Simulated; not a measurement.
Here is the system:

```
MnIr
1.0
    2.63112     0.00000     0.00000
    0.00000     2.63112     0.00000
    0.00000     0.00000     3.60656
Mn Ir
1 1
Direct
  0.50000   0.50000   0.50000
  0.00000   0.00000   0.00000
```

Spin-polarised, with starting moments of sign Mn+ Ir0.

Level of theory: Kohn–Sham DFT with the PBEsol functional, run with PAW and 420 eV plane waves, no spin-orbit coupling. k-mesh 22×22×16 (Γ-centred); smearing 0.1 eV (Fermi–Dirac).

Task: Estimate the pressure (mean of the normal stresses, compression positive).

Result: -1.1 GPa.

Task: Estimate the band gap.

Result: Zero.

The magnetic state is the one reached from the starting moments; the real material's order can differ, and small cells can't hold many antiferromagnetic ones. The cells carry an imposed strain or load. Stability against distortions was not tested. The cell was made from MnIr (space group P4/mmm, No. 123; ferromagnetic) by this change: biaxial strain +0.29 %, plane normal [001], relaxed out of plane.
